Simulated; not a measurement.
Consider a periodic stack without vacuum, rock-salt PbS (1 1 1) on zinc-blende GaSb (1 1 1) (film strained to the substrate, started from cuts of the bulks and a machine-learned relaxation; slabs Ga4Sb4 and Pb4S4, both on their formulas): substrate slab Ga4Sb4, film Pb4S4, surface cells [[0, -1], [1, -1]] and [[1, 0], [0, 1]], film strained by +3.4 and +3.4 %, outermost planes Ga/Sb and S/Pb as cut, which need not be the usual terminations. Its start:

```
GaPbSSb
1.0
    4.39298     0.00000    -0.12676
    2.19649     3.80443    -0.05018
   -1.94340     1.37051    28.18939
Ga Sb Pb S
4 4 4 4
Direct
  0.75519   0.04237   0.04118
  0.19294   0.35618   0.17273
  0.63100   0.65174   0.29957
  0.09914   0.87121   0.42563
  0.11740   0.36438   0.07550
  0.55206   0.67794   0.20392
  0.99066   0.97146   0.33061
  0.46745   0.18560   0.45866
  0.49238   0.59176   0.59049
  0.95771   0.82341   0.70883
  0.39854   0.10887   0.82586
  0.81370   0.46558   0.94615
  0.76651   0.95413   0.54206
  0.24835   0.18392   0.65940
  0.68536   0.46408   0.77854
  0.09559   0.79086   0.90175
```

The start was prepared with a machine-learned potential, and the result is one local minimum, with the in-plane cell held and forces under 0.04 eV/Å; the film can end far from its bulk form.

These are PBE (plane waves to 420 eV, PAW) values and carry that method's errors. Scalar-relativistic, without spin–orbit coupling; the runs are not spin-polarised. Its k-point mesh 6×6×1, Fermi–Dirac width 0.05 eV.

Problem. Predict the relaxed interface.

Solution. The interface area stays at the start's 16.7 Å², since the in-plane cell is held, and the period comes out as 28.10 Å. The heights between the nearest atoms of the two slabs at the two interfaces is 2.45 and 2.25 Å and the Ga–Pb contacts across the interfaces within 1.22 times the sum of covalent radii comes out as 1, mean 3.10 Å. The Pb–Sb contacts across the interfaces within 1.22 times the sum of covalent radii is 1, mean 3.39 Å and the S–Sb contacts across the interfaces within 1.22 times the sum of covalent radii comes out as 1, mean 2.45 Å. The two interfaces are unlike.
